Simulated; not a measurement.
Consider Nb in the bcc (W type) structure (space group Im-3m, No. 229; a = 3.3045 Å; relaxed with 0.1 eV smearing). Axes: x, y, z lie along the cube axes.

Computed with r2SCAN/PAW, no SOC.

Strains are applied to the cell and any free atomic positions relax.

One change was made to it. Results:

The energy grows by 5.5 meV/atom; the shortest interatomic distance increases by 0.019 Å to 2.881 Å.

Which of these changes matches the shifts?
(A) uniaxial strain ε_zz = +1.50 %
(B) uniaxial strain ε_zz = +2.00 %
(C) uniaxial strain ε_zz = +0.50 %

B, uniaxial strain ε_zz = +2.00 %. For comparison, the energy relative to the base in the other runs: uniaxial strain ε_zz = +1.50 % gives +3.1 meV/atom; uniaxial strain ε_zz = +0.50 % gives +0.4 meV/atom.

Whether these cells are dynamically stable was not tested. All final runs are without spin polarisation.
